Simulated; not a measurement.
## A computed series for ZrS2: response to strain

Start from ZrS₂ in the CdI2 type structure (space group P-3m1, No. 164; a = 3.578 Å, c = 5.540 Å; layered, stacked along the Cartesian z axis).

Strains are applied to the cell and any free atomic positions relax.

The values are results of PBEsol-D3(BJ), no spin-orbit coupling, not measurements.

Notes on the quantities. energy relative to the base: free energy F.

```csv
isotropic strain (%),energy relative to the base (meV/atom)
-3,29.7
-1.5,7.1
-1,3.1
0,0.0
1,2.9
1.5,?
2,11.1
2.5,17.0
3,24.1
```

### Question
Fit ΔE = Aε² + Bε³ (ε in %) to the rows shown and predict the withheld row.

### Answer
Least squares on the printed values gives A = 2.99 and B = -0.10 meV/atom (largest residual 0.0 meV/atom); this predicts 6.4 meV/atom, and the run gives 6.4 meV/atom, in agreement.

A case with no gap was solved on a k-mesh chosen for an insulator, which is coarse for it. No phonon test of stability was made. The final runs are not spin-polarised.
